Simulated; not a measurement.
Start of a relaxation of wurtzite BeO (0 0 1) on wurtzite AlN (0 0 1) (film strained to the substrate, faces as cut), prepared with a machine-learned potential:

```yaml
crystal:
  lattice:
    - [5.42176, 0.00000, -0.04775]
    - [2.71088, 4.69538, 0.00292]
    - [0.84956, -1.25353, 28.64745]
  atoms:
    - { symbol: Al, position: [0.56610, 0.37715, 0.01446] }
    - { symbol: Al, position: [0.28176, 0.04230, 0.01282] }
    - { symbol: Al, position: [0.00142, 0.66920, 0.01428] }
    - { symbol: Al, position: [0.93400, 0.38454, 0.10170] }
    - { symbol: Al, position: [0.60376, 0.04921, 0.10183] }
    - { symbol: Al, position: [0.26884, 0.72389, 0.10246] }
    - { symbol: N, position: [0.60083, 0.38012, 0.07864] }
    - { symbol: N, position: [0.27329, 0.05311, 0.07820] }
    - { symbol: N, position: [0.94633, 0.70838, 0.07863] }
    - { symbol: N, position: [0.92533, 0.39808, 0.16690] }
    - { symbol: N, position: [0.59270, 0.06426, 0.16696] }
    - { symbol: N, position: [0.25909, 0.73276, 0.16732] }
    - { symbol: Al, position: [0.58797, 0.40292, 0.18961] }
    - { symbol: Al, position: [0.25427, 0.07088, 0.18984] }
    - { symbol: Al, position: [0.92089, 0.73637, 0.18961] }
    - { symbol: Al, position: [0.90547, 0.42174, 0.27751] }
    - { symbol: Al, position: [0.57349, 0.08776, 0.27749] }
    - { symbol: Al, position: [0.23953, 0.75377, 0.27738] }
    - { symbol: N, position: [0.57765, 0.41589, 0.25497] }
    - { symbol: N, position: [0.24406, 0.08315, 0.25523] }
    - { symbol: N, position: [0.91069, 0.74932, 0.25497] }
    - { symbol: N, position: [0.89568, 0.43447, 0.34284] }
    - { symbol: N, position: [0.56432, 0.10026, 0.34281] }
    - { symbol: N, position: [0.23008, 0.76539, 0.34267] }
    - { symbol: Al, position: [0.55842, 0.43892, 0.36599] }
    - { symbol: Al, position: [0.22564, 0.10419, 0.36489] }
    - { symbol: Al, position: [0.89171, 0.77228, 0.36595] }
    - { symbol: Al, position: [0.88523, 0.45171, 0.45396] }
    - { symbol: Al, position: [0.53934, 0.12461, 0.45409] }
    - { symbol: Al, position: [0.21167, 0.78975, 0.45399] }
    - { symbol: N, position: [0.55007, 0.45197, 0.43114] }
    - { symbol: N, position: [0.21723, 0.11368, 0.42942] }
    - { symbol: N, position: [0.88253, 0.78569, 0.43105] }
    - { symbol: N, position: [0.92370, 0.43803, 0.51792] }
    - { symbol: N, position: [0.49380, 0.15355, 0.51839] }
    - { symbol: N, position: [0.20001, 0.79949, 0.52009] }
    - { symbol: Be, position: [0.20541, 0.10463, 0.53525] }
    - { symbol: Be, position: [0.81020, 0.99365, 0.54054] }
    - { symbol: Be, position: [0.20472, 0.49333, 0.53591] }
    - { symbol: Be, position: [0.60825, 0.59427, 0.54169] }
    - { symbol: Be, position: [0.37385, 0.22177, 0.61540] }
    - { symbol: Be, position: [0.86158, 0.23655, 0.61693] }
    - { symbol: Be, position: [0.33877, 0.73986, 0.61735] }
    - { symbol: Be, position: [0.86106, 0.71945, 0.61693] }
    - { symbol: O, position: [0.19555, 0.07109, 0.60004] }
    - { symbol: O, position: [0.72550, 0.04364, 0.59918] }
    - { symbol: O, position: [0.19547, 0.54768, 0.59988] }
    - { symbol: O, position: [0.66726, 0.57272, 0.59952] }
    - { symbol: O, position: [0.35493, 0.23860, 0.67661] }
    - { symbol: O, position: [0.84771, 0.24537, 0.67660] }
    - { symbol: O, position: [0.34144, 0.74501, 0.67689] }
    - { symbol: O, position: [0.84718, 0.73858, 0.67655] }
    - { symbol: Be, position: [0.17842, 0.08141, 0.69412] }
    - { symbol: Be, position: [0.68201, 0.07698, 0.69409] }
    - { symbol: Be, position: [0.17760, 0.57649, 0.69411] }
    - { symbol: Be, position: [0.67273, 0.58118, 0.69433] }
    - { symbol: Be, position: [0.33184, 0.26224, 0.77156] }
    - { symbol: Be, position: [0.83113, 0.26176, 0.77154] }
    - { symbol: Be, position: [0.32880, 0.76154, 0.77166] }
    - { symbol: Be, position: [0.82830, 0.76240, 0.77159] }
    - { symbol: O, position: [0.16810, 0.09167, 0.75403] }
    - { symbol: O, position: [0.66884, 0.09082, 0.75377] }
    - { symbol: O, position: [0.16590, 0.59118, 0.75390] }
    - { symbol: O, position: [0.66510, 0.59187, 0.75395] }
    - { symbol: O, position: [0.31972, 0.27676, 0.83096] }
    - { symbol: O, position: [0.82284, 0.27247, 0.83073] }
    - { symbol: O, position: [0.31888, 0.77183, 0.83159] }
    - { symbol: O, position: [0.81553, 0.77608, 0.83105] }
    - { symbol: Be, position: [0.15304, 0.11107, 0.84803] }
    - { symbol: Be, position: [0.64960, 0.11437, 0.84942] }
    - { symbol: Be, position: [0.14150, 0.61344, 0.84866] }
    - { symbol: Be, position: [0.65153, 0.60709, 0.84894] }
    - { symbol: Be, position: [0.30211, 0.30039, 0.92547] }
    - { symbol: Be, position: [0.82372, 0.28249, 0.92807] }
    - { symbol: Be, position: [0.30312, 0.78484, 0.91928] }
    - { symbol: Be, position: [0.77176, 0.81142, 0.92901] }
    - { symbol: O, position: [0.15456, 0.11518, 0.90668] }
    - { symbol: O, position: [0.63704, 0.13299, 0.90824] }
    - { symbol: O, position: [0.12282, 0.63191, 0.90949] }
    - { symbol: O, position: [0.63810, 0.61629, 0.90823] }
    - { symbol: O, position: [0.28416, 0.32851, 0.98669] }
    - { symbol: O, position: [0.88389, 0.25108, 0.98449] }
    - { symbol: O, position: [0.29152, 0.73155, 0.99803] }
    - { symbol: O, position: [0.69043, 0.85533, 0.98582] }
```

These are PBE (plane waves to 420 eV, PAW) values and carry that method's errors. No spin–orbit coupling; the runs are not spin-polarised. Its k-point mesh 5×5×1, Fermi–Dirac width 0.05 eV.

Held fixed: cell quantities a, b, gamma; free forces relaxed under 0.04 eV/Å.

Task: What does it relax into, and how much energy is released?

Result: The energy falls by 0.378 eV, and the end has space group P1.

```yaml
crystal:
  lattice:
    - [5.42158, 0.00014, -0.06472]
    - [2.71105, 4.69525, 0.01906]
    - [0.75960, -1.10307, 28.62143]
  atoms:
    - { symbol: Al, position: [0.56743, 0.40694, 0.01256] }
    - { symbol: Al, position: [0.28325, 0.04851, 0.01071] }
    - { symbol: Al, position: [0.00156, 0.68954, 0.01185] }
    - { symbol: Al, position: [0.93724, 0.39471, 0.09965] }
    - { symbol: Al, position: [0.60418, 0.06063, 0.09960] }
    - { symbol: Al, position: [0.26985, 0.73230, 0.10146] }
    - { symbol: N, position: [0.60068, 0.39590, 0.07688] }
    - { symbol: N, position: [0.27407, 0.05783, 0.07629] }
    - { symbol: N, position: [0.94801, 0.72213, 0.07644] }
    - { symbol: N, position: [0.92654, 0.40647, 0.16491] }
    - { symbol: N, position: [0.59416, 0.07234, 0.16488] }
    - { symbol: N, position: [0.25989, 0.74093, 0.16611] }
    - { symbol: Al, position: [0.59056, 0.40954, 0.18875] }
    - { symbol: Al, position: [0.25643, 0.07831, 0.18894] }
    - { symbol: Al, position: [0.92230, 0.74370, 0.18882] }
    - { symbol: Al, position: [0.90861, 0.42575, 0.27752] }
    - { symbol: Al, position: [0.57622, 0.09199, 0.27751] }
    - { symbol: Al, position: [0.24250, 0.75777, 0.27729] }
    - { symbol: N, position: [0.58010, 0.42064, 0.25381] }
    - { symbol: N, position: [0.24619, 0.08855, 0.25404] }
    - { symbol: N, position: [0.91233, 0.75454, 0.25385] }
    - { symbol: N, position: [0.89828, 0.43687, 0.34258] }
    - { symbol: N, position: [0.56608, 0.10301, 0.34256] }
    - { symbol: N, position: [0.23226, 0.76777, 0.34237] }
    - { symbol: Al, position: [0.56219, 0.44010, 0.36637] }
    - { symbol: Al, position: [0.22862, 0.10537, 0.36539] }
    - { symbol: Al, position: [0.89453, 0.77403, 0.36636] }
    - { symbol: Al, position: [0.88737, 0.45085, 0.45458] }
    - { symbol: Al, position: [0.54148, 0.12378, 0.45472] }
    - { symbol: Al, position: [0.21451, 0.78786, 0.45453] }
    - { symbol: N, position: [0.55307, 0.45102, 0.43169] }
    - { symbol: N, position: [0.21851, 0.11383, 0.42997] }
    - { symbol: N, position: [0.88308, 0.78621, 0.43169] }
    - { symbol: N, position: [0.92017, 0.43958, 0.51912] }
    - { symbol: N, position: [0.48966, 0.15484, 0.51936] }
    - { symbol: N, position: [0.20276, 0.79802, 0.52089] }
    - { symbol: Be, position: [0.20173, 0.10324, 0.53468] }
    - { symbol: Be, position: [0.79789, 0.00178, 0.54279] }
    - { symbol: Be, position: [0.20160, 0.49630, 0.53509] }
    - { symbol: Be, position: [0.60830, 0.59656, 0.54316] }
    - { symbol: Be, position: [0.36552, 0.22418, 0.61611] }
    - { symbol: Be, position: [0.85851, 0.23555, 0.61764] }
    - { symbol: Be, position: [0.33491, 0.73970, 0.61766] }
    - { symbol: Be, position: [0.85830, 0.72004, 0.61761] }
    - { symbol: O, position: [0.19012, 0.07100, 0.60148] }
    - { symbol: O, position: [0.71754, 0.04672, 0.60063] }
    - { symbol: O, position: [0.19006, 0.55036, 0.60136] }
    - { symbol: O, position: [0.66536, 0.57277, 0.60082] }
    - { symbol: O, position: [0.34993, 0.23754, 0.67818] }
    - { symbol: O, position: [0.84376, 0.24322, 0.67806] }
    - { symbol: O, position: [0.33910, 0.74268, 0.67841] }
    - { symbol: O, position: [0.84343, 0.73777, 0.67803] }
    - { symbol: Be, position: [0.17579, 0.07804, 0.69416] }
    - { symbol: Be, position: [0.67737, 0.07516, 0.69438] }
    - { symbol: Be, position: [0.17521, 0.57393, 0.69418] }
    - { symbol: Be, position: [0.67114, 0.57804, 0.69456] }
    - { symbol: Be, position: [0.33017, 0.25603, 0.77125] }
    - { symbol: Be, position: [0.83041, 0.25552, 0.77143] }
    - { symbol: Be, position: [0.32852, 0.75543, 0.77124] }
    - { symbol: Be, position: [0.82801, 0.75612, 0.77145] }
    - { symbol: O, position: [0.16607, 0.08664, 0.75522] }
    - { symbol: O, position: [0.66647, 0.08613, 0.75514] }
    - { symbol: O, position: [0.16416, 0.58626, 0.75520] }
    - { symbol: O, position: [0.66408, 0.58660, 0.75517] }
    - { symbol: O, position: [0.31981, 0.26808, 0.83233] }
    - { symbol: O, position: [0.82354, 0.26402, 0.83197] }
    - { symbol: O, position: [0.31923, 0.76375, 0.83233] }
    - { symbol: O, position: [0.81588, 0.76764, 0.83220] }
    - { symbol: Be, position: [0.15484, 0.09973, 0.84791] }
    - { symbol: Be, position: [0.65166, 0.10432, 0.84875] }
    - { symbol: Be, position: [0.14395, 0.60492, 0.84814] }
    - { symbol: Be, position: [0.65141, 0.59844, 0.84872] }
    - { symbol: Be, position: [0.30612, 0.29060, 0.92326] }
    - { symbol: Be, position: [0.82901, 0.26954, 0.92735] }
    - { symbol: Be, position: [0.30604, 0.77028, 0.92306] }
    - { symbol: Be, position: [0.77222, 0.79793, 0.92747] }
    - { symbol: O, position: [0.15951, 0.10257, 0.90882] }
    - { symbol: O, position: [0.64012, 0.12181, 0.90905] }
    - { symbol: O, position: [0.12367, 0.62044, 0.91015] }
    - { symbol: O, position: [0.64006, 0.60289, 0.90901] }
    - { symbol: O, position: [0.28971, 0.34054, 0.98973] }
    - { symbol: O, position: [0.89008, 0.24394, 0.98499] }
    - { symbol: O, position: [0.28950, 0.74694, 0.98965] }
    - { symbol: O, position: [0.68594, 0.84579, 0.98482] }
```
